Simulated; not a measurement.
**How far PBE and PBEsol part for ZnSe, biaxial strain +3.17 %, plane normal [110], relaxed out of plane**

The reference is ZnSe in the zinc blende structure (space group F-43m, No. 216; a = 5.7330 Å). Axes: x, y, z lie along the cube axes.

(Cell as relaxed with PBE.)

Levels (PAW, earlier PAW set): PBE (420 eV, spin-orbit coupling left out); PBEsol (420 eV, spin-orbit coupling left out).

Each level relaxes its own structure.

```tsv
base	PBE	PBEsol
volume per atom	23.55 Å³	22.35 Å³
lattice parameter a	5.733 Å	5.634 Å
band gap	1.15 eV	1.23 eV
```

It is then changed as follows: tensile biaxial strain of 3.17 % in the plane normal to [110], as in epitaxy on a mismatched substrate; the out-of-plane cell vector and the atoms relax.

| quantity | PBE | PBEsol |
|---|---|---|
| valence-band top at Γ (three highest levels, from the VBM) | 0.00, -0.25, -0.26 eV | 0.00, -0.28, -0.30 eV |
| gap character | direct at Γ | direct at Γ |
| shift of the gap caused by the change | -0.35 eV | -0.38 eV |

PBE's shift of the gap caused by the change lies 0.03 eV above PBEsol's; the two agree on the gap character. Neither level is exact; PBEsol is the comparison here, not a measurement.

A biaxial case was relaxed in a doubled cell and then solved in the primitive one. Stability against distortions was not tested. k-point labels follow each cell's own Brillouin zone.
